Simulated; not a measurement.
Reference: Li₂S (Fm-3m), r2SCAN, rigid bands (plane waves, PAW, scalar-relativistic); geometry: cell and atoms relaxed with PBEsol.

```yaml
crystal:
  lattice:
    - [0.00000, 2.82744, 2.82744]
    - [2.82744, 0.00000, 2.82744]
    - [2.82744, 2.82744, 0.00000]
  atoms:
    - { symbol: Li, position: [0.75000, 0.75000, 0.75000] }
    - { symbol: Li, position: [0.25000, 0.25000, 0.25000] }
    - { symbol: S, position: [0.00000, 0.00000, 0.00000] }
```

| Quantity | Result |
|---|---|
| band gap | 3.86 eV |
| electron conductivity mass | 0.40 mₑ |
| hole conductivity mass | 1.17 mₑ |
| Seebeck coefficient, n-type 1e19 cm⁻³ | -278 μV/K |

Problem. Swap Li for Rb, keeping the structure type. How do these values move?

Solution. Rb2S (Fm-3m): volume per atom 15.1 to 37.7 Å³; band gap falls (3.86 eV to 2.44 eV); electron conductivity mass falls (0.40 mₑ to 0.37 mₑ); hole conductivity mass rises (1.17 mₑ to 4.3 mₑ); Seebeck coefficient, n-type 1e19 cm⁻³ falls in size (-278 μV/K to -176 μV/K).

Problem. Replace Li by Na on the same sites and relax. What happens?

Solution. Na₂S (Fm-3m): volume per atom 15.1 to 22.9 Å³; band gap falls (3.86 eV to 3.10 eV); electron conductivity mass falls (0.40 mₑ to 0.32 mₑ); hole conductivity mass rises (1.17 mₑ to 2.9 mₑ); Seebeck coefficient, n-type 1e19 cm⁻³ falls in size (-278 μV/K to -161 μV/K).

Moves up to 5 % count as about the same. Masses are for dilute carriers at 300 K, harmonic means over directions unless an axis is named. Seebeck coefficients are for the stated density at 300 K, with one relaxation time for all states and whether or not that doping can be reached. Spin-orbit coupling is left out.

Formula and space group known from diffraction (Crystallography Open Database), not checked to be the room-temperature form: Li2S (Fm-3m), Na2S (Fm-3m), Rb2S (Fm-3m).
